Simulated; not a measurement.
**PtSe2: pressure series**

Take PtSe₂ in the CdI2 type structure (space group P-3m1, No. 164; a = 3.739 Å, c = 4.630 Å; layered) as the base.

Cell and atoms are relaxed at each pressure.

Calculations: PBEsol-D3(BJ), no spin-orbit coupling.

Candidates:
(a) pressure 7.5 GPa
(b) pressure 1.5 GPa
(c) pressure 0.3 GPa
(d) pressure −1 GPa

Before the change:

The c/a ratio is 1.238.

Q: Order them by c/a ratio, lowest first.

A: (a) pressure 7.5 GPa (1.195), (b) pressure 1.5 GPa (1.227), (c) pressure 0.3 GPa (1.236), (d) pressure −1 GPa (1.247)

Load acts through the strain it causes; cell and atoms are relaxed under it. Whether these cells are dynamically stable was not tested. No other phases were tried under pressure. The final runs are not spin-polarised.
